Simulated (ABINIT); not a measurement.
**A self-consistent single point of Ti3Nb (Amm2, 4 atoms in the cell) with ABINIT**

Method: LDA (PW92), norm-conserving pseudopotentials (PseudoDojo nc-sr-04 LDA standard) (plane waves; ABINIT).

Input as run:

```
# Ti3Nb, PseudoDojo nc-sr-04 LDA standard
pp_dirpath "./"
pseudos "Ti.upf, Nb.upf"
acell 17.0963333522 5.4734429232 5.4734429232
rprim
         1.0000000000    0.0000000000    0.0000000000
         0.0000000000    0.5544790815    0.8321976617
         0.0000000000   -0.5544790815    0.8321976617
natom 4
ntypat 2
znucl 22 41
typat 1 1 1 2
xcart
         0.0000000000   -0.0000000000    0.8806137093
         2.2477246655   -0.0000000000    3.8148839586
         6.7992653345   -0.0000000000    3.8148839586
         4.5234950000   -0.0000000000    1.1311501656
      Angstrom
ecut 84 Ry
occopt 3
tsmear 0.1 eV
nband 33
kptopt 1
ngkpt 3 10 10
nshiftk 1
shiftk 0 0 0
nstep 100
tolvrs 1.0e-10
prtwf 0
prtden 0
prtvol 1
enunit 2
```

Log, with long lists cut:

```
 Symmetries : space group Am m 2 (# 38); Bravais oC (1-face-center ortho.)

 -outvars: echo values of preprocessed input variables --------
            acell      1.7096333352E+01  5.4734429232E+00  5.4734429232E+00 Bohr
             ecut      4.20000000E+01 Hartree
           enunit           2
              ixc       -1012
         kptrlatt        3    0    0      0   10    0      0    0   10
          kptrlen      5.12890001E+01
            natom           4
            nband          33
            ngfft         100      32      32
             nkpt          62
            nstep         100
             nsym           4
           ntypat           2
           occopt           3
            rprim      1.0000000000E+00  0.0000000000E+00  0.0000000000E+00
                       0.0000000000E+00  5.5447908150E-01  8.3219766170E-01
                       0.0000000000E+00 -5.5447908150E-01  8.3219766170E-01
          spgroup          38
           tolvrs      1.00000000E-10
           tsmear      3.67493254E-03 Hartree
            typat      1  1  1  2
             xred      2.1862900379E-09  1.8267000080E-01  1.8267000080E-01
                       2.4845000109E-01  7.9134000346E-01  7.9134000346E-01
                       7.5155000329E-01  7.9134000346E-01  7.9134000346E-01
                       5.0000000219E-01  2.3464000103E-01  2.3464000103E-01
            znucl       22.00000   41.00000

== DATASET  1 ==================================================================

 Real(R)+Recip(G) space primitive vectors, cartesian coordinates (Bohr,Bohr^-1):
 R(1)= 17.0963334  0.0000000  0.0000000  G(1)=  0.0584921  0.0000000  0.0000000
 R(2)=  0.0000000  3.0349096  4.5549864  G(2)=  0.0000000  0.1647496  0.1097698
 R(3)=  0.0000000 -3.0349096  4.5549864  G(3)=  0.0000000 -0.1647496  0.1097698
 Unit cell volume ucvol=  4.7267847E+02 bohr^3
 Angles (23,13,12)=  6.73496854E+01  9.00000000E+01  9.00000000E+01 degrees

 getcut: wavevector=  0.0000  0.0000  0.0000  ngfft= 100  32  32
         ecut(hartree)=     42.000   => boxcut(ratio)=   2.00413

12 -1012 2 -1 1568                            pspcod,pspxc,lmax,lloc,mmax
     nproj     2     2     2

12 -1012 2 -1 1640                            pspcod,pspxc,lmax,lloc,mmax
     nproj     2     2     2

   2.94726278E+03                                ecore*ucvol(ha*bohr**3)

 newkpt: prtvol=0 or 1, do not print more k-points.
_setup2: Arith. and geom. avg. npw (full set) are    6145.710    6145.686

--- !BeginCycle
solver: {iscf: 7, nstep: 100, nline: 4, wfoptalg: 0, }
tolerances: {tolvrs: 1.00E-10, }
...

     iter   Etot(hartree)      deltaE(h)  residm     vres2
 ETOT  1  -239.88203395089    -2.399E+02 2.168E-01 9.981E+03
 ETOT  2  -238.80594570642     1.076E+00 3.041E-02 5.510E+04
 ETOT  3  -240.06893716039    -1.263E+00 2.792E-02 9.449E+03
 ETOT  4  -240.36058978912    -2.917E-01 8.764E-03 1.248E+02
 ETOT  5  -240.37187677316    -1.129E-02 5.008E-03 6.238E+01
 ETOT  6  -240.37579280719    -3.916E-03 2.569E-03 4.150E+00
   [... 16 lines left out ...]
 ETOT 23  -240.37640113705    -1.307E-12 2.700E-04 1.751E-09
 ETOT 24  -240.37640113705    -5.059E-12 2.085E-04 8.542E-10
 ETOT 25  -240.37640113705    -1.620E-12 2.390E-04 5.821E-10
 ETOT 26  -240.37640113706    -2.927E-12 1.723E-04 1.996E-10
 ETOT 27  -240.37640113706    -1.080E-12 2.190E-04 4.617E-11

 At SCF step   27       vres2   =  4.62E-11 < tolvrs=  1.00E-10 =>converged.

 Cartesian components of stress tensor (hartree/bohr^3)
  sigma(1 1)=  2.90804617E-04  sigma(3 2)=  0.00000000E+00
  sigma(2 2)=  2.75823801E-04  sigma(3 1)=  0.00000000E+00
  sigma(3 3)=  3.13458501E-04  sigma(2 1)=  0.00000000E+00

 ----iterations are completed or convergence reached----

 reduced coordinates (array xred) for    4 atoms
       0.000000002186      0.182670000800      0.182670000800
       0.248450001086      0.791340003464      0.791340003464
       0.751550003286      0.791340003464      0.791340003464
       0.500000002186      0.234640001027      0.234640001027
 cartesian forces (eV/Angstrom) at end:
    1     -0.00000000000000    -0.00000000000000    -0.02176505481005
    2      0.04281079740745    -0.00000000000000    -0.05991291787114
    3     -0.04281079740745    -0.00000000000000    -0.05991291787114
    4     -0.00000000000000    -0.00000000000000     0.14159089055234
 frms,max,avg= 5.1125941E-02 1.4159089E-01   0.000E+00  0.000E+00 -1.537E-07 e/A
 length scales= 17.096333352200  5.473442923200  5.473442923200 bohr
              =  9.046989960441  2.896421247476  2.896421247476 angstroms
 Fermi (or HOMO) energy (hartree) =   0.39344   Average Vxc (hartree)=  -0.44880
 Eigenvalues (hartree) for nkpt=  62  k points:
 kpt#   1, nband= 33, wtk=  0.00333, kpt=  0.0000  0.0000  0.0000 (reduced coord)
  -1.66430   -1.66155   -1.65991   -1.59733   -0.81355   -0.80176   -0.79631   -0.79385
  -0.79321   -0.79143   -0.79090   -0.79056   -0.78979   -0.72004   -0.70406   -0.69830
   0.17508    0.24258    0.25198    0.28899    0.36705    0.39748    0.39938    0.40256
   0.41312    0.42065    0.42675    0.43083    0.45016    0.45081    0.45947    0.47624
   0.48591
      occupation numbers for kpt#   1
   2.00000    2.00000    2.00000    2.00000    2.00000    2.00000    2.00000    2.00000
   2.00000    2.00000    2.00000    2.00000    2.00000    2.00000    2.00000    2.00000
   2.00000    2.00000    2.00000    2.00000    1.99848    0.49966    0.33139    0.15438
   0.00941    0.00122    0.00023    0.00008    0.00000    0.00000    0.00000    0.00000
   0.00000
 prteigrs : prtvol=0 or 1, do not print more k-points.

 Fermi (or HOMO) energy (eV) =  10.70602   Average Vxc (eV)= -12.21237
 Eigenvalues (   eV  ) for nkpt=  62  k points:
 kpt#   1, nband= 33, wtk=  0.00333, kpt=  0.0000  0.0000  0.0000 (reduced coord)
 -45.28796  -45.21303  -45.16850  -43.46546  -22.13774  -21.81691  -21.66865  -21.60187
 -21.58436  -21.53597  -21.52156  -21.51222  -21.49115  -19.59337  -19.15839  -19.00173
   4.76417    6.60083    6.85664    7.86370    9.98804   10.81597   10.86766   10.95413
  11.24151   11.44655   11.61253   11.72350   12.24952   12.26729   12.50280   12.95922
  13.22230
 prteigrs : prtvol=0 or 1, do not print more k-points.

--- !EnergyTerms
comment             : Components of total free energy in Hartree
kinetic             :  8.86803402202682E+01
hartree             :  4.39066189227464E+01
xc                  : -3.88966719529521E+01
Ewald energy        : -1.76578321845392E+02
psp_core            :  6.23523808636095E+00
local_psp           : -1.72458491658360E+02
non_local_psp       :  8.74271247557696E+00
internal            : -2.40368575751752E+02
'-kT*entropy'       : -7.82538530479909E-03
total_energy        : -2.40376401137056E+02
total_energy_eV     : -6.54097452222578E+03
band_energy         : -2.61551116621412E+01
...

-Cartesian components of stress tensor (GPa)         [Pressure= -8.6310E+00 GPa]
- sigma(1 1)=  8.55576576E+00  sigma(3 2)=  0.00000000E+00
- sigma(2 2)=  8.11501503E+00  sigma(3 1)=  0.00000000E+00
- sigma(3 3)=  9.22226595E+00  sigma(2 1)=  0.00000000E+00

 Calculation completed.
```

The run converged in 27 iterations.

The starting cell comes from a database of computed structures (which also holds hypothetical and non-ambient phases and stackings), without a prior relaxation at this level. Spin polarisation is off. With a pressure of about -9 GPa the cell is away from its equilibrium volume at this level.

Cost on one core of a shared machine: roughly 10 min.
